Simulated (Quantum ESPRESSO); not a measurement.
**One base run on Ni3Al (P1, 4 atoms in the cell) and variants with one or two settings moved**

```
Ni3Al
1.0
    3.57000     0.00000     0.00000
    0.00000     3.57000     0.00000
    0.00000     0.00000     3.57000
Al Ni
1 3
Cartesian
 -0.03648   0.02829   0.00655
 -0.00323   1.77897   1.80206
  1.78490  -0.01990   1.75876
  1.82482   1.78264   0.00263
```
Moments meant for the start (each program seeds them in its own way; μB, in the order of the atoms Al Ni Ni Ni): 0.0 0.5 0.5 0.5.

Base run A: PBE, PSlibrary PAW (PBE) pseudopotentials (Quantum ESPRESSO), self-consistent single point.

Its settings: ecutwfc = 50 Ry; ecutrho = 300 Ry; occupations = smearing; smearing = marzari-vanderbilt; degauss = 0.019992 Ry; nspin = 2; potentials = {Al: Al.pbe-n-kjpaw_psl.1.0.0.UPF, Ni: Ni.pbe-n-kjpaw_psl.1.0.0.UPF}; K_POINTS = automatic 5 5 5 0 0 0; conv_thr = 1e-10 Ry; mixing_beta = 0.2.

The starting cell has typed, rounded lattice constants, without a prior relaxation at this level. Its atoms were displaced at random from the sites of space group no. 221. The magnetic order is the one reached from the typed start; others were not searched systematically. Without a gap this mesh is coarse (it stands for a supercell whose shortest vector is 18 Å).

ΔF is the free energy per atom less that of run A. 

Run A gave: pressure (GPa) -1.12; largest force (eV/Å) 0.519; size of the net moment (μB/atom) 0.19; k-points 63.

Runs:
- B: degauss: 0.019992 Ry → 0.02205 Ry; K_POINTS: automatic 5 5 5 0 0 0 → automatic 8 8 8 0 0 0
- C: nosym: default → true
- D: ecutwfc: 50 Ry → 25 Ry; ecutrho: 300 Ry → 150 Ry
- E: conv_thr: 1e-10 Ry → 7.3e-08 Ry
- F: degauss: 0.019992 Ry → 0.0018375 Ry
- G: mixing_ndim: default → 4
- H: conv_thr: 1e-10 Ry → 1e-13 Ry
- I: mixing_beta: 0.2 → 0.5
- J: mixing_beta: 0.2 → 0.5; mixing_mode: default → plain

Question: What does run F change against A?

Answer: The free energy falls by 7.6 meV/atom, the pressure goes from -1.12 to -0.94 GPa, the largest force hardly changes (0.519 to 0.521 eV/Å) and the size of the net moment goes from 0.19 to 0.17 μB/atom. So narrow a smearing needs a denser mesh than 5 × 5 × 5 in a metal, so these shifts include k-mesh error and are not the effect of smearing alone.

Question: What does run D change against A?

Answer: The free energy goes up by 796 meV/atom, the pressure goes from -1.12 to -77.45 GPa, the largest force hardly changes (0.519 to 0.526 eV/Å) and the size of the net moment goes from 0.19 to 0.16 μB/atom.

```tsv
run	ΔF (meV/atom)	pressure (GPa)	largest force (eV/Å)	size of the net moment (μB/atom)	k-points
A	0.00	-1.12	0.519	0.19	63
B	0.05	-1.05	0.515	0.20	260
C	0.00	-1.13	0.519	0.19	63
D	795.9	-77.45	0.526	0.16	63
E	0.00	-1.14	0.520	0.19	63
F	-7.6	-0.94	0.521	0.17	63
G	0.00	-1.13	0.519	0.19	63
H	0.00	-1.13	0.519	0.19	63
I	0.00	-1.13	0.519	0.19	63
J	0.00	-1.13	0.519	0.19	63
```
